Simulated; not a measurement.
Consider W2C (space group P-31m, No. 162; a = 5.201 Å, c = 4.737 Å; a cell from a computed database, its experimental status unchecked). Axes: x lies along a and z along c of the hexagonal cell.

Level of theory: PBEsol, no spin-orbit coupling.

Base values:

```
Item                             Value
-----------------------------  -------
Pressure                       0.0 GPa
Shortest interatomic distance  2.088 Å
```

The change: the cell is compressed by 0.64 % along y with no lateral relaxation, atoms relaxed at fixed cell.

### Question
How does this affect the energy relative to the base?

### Answer
The energy grows by 0.9 meV/atom.

### Question
Predict the new pressure.

### Answer
The pressure (mean of the normal stresses, compression positive) goes from zero to 2.3 GPa.

### Question
What happens to the shortest interatomic distance?

### Answer
The shortest interatomic distance drops by 0.006 Å (2.088 Å → 2.082 Å).

Without a gap, meshes like the base's 10×10×10 leave anisotropic stresses uncertain by several tenths of a GPa, and small strain energies with them. The cells carry an imposed strain or load. Stability against distortions was not tested. All final runs are without spin polarisation.
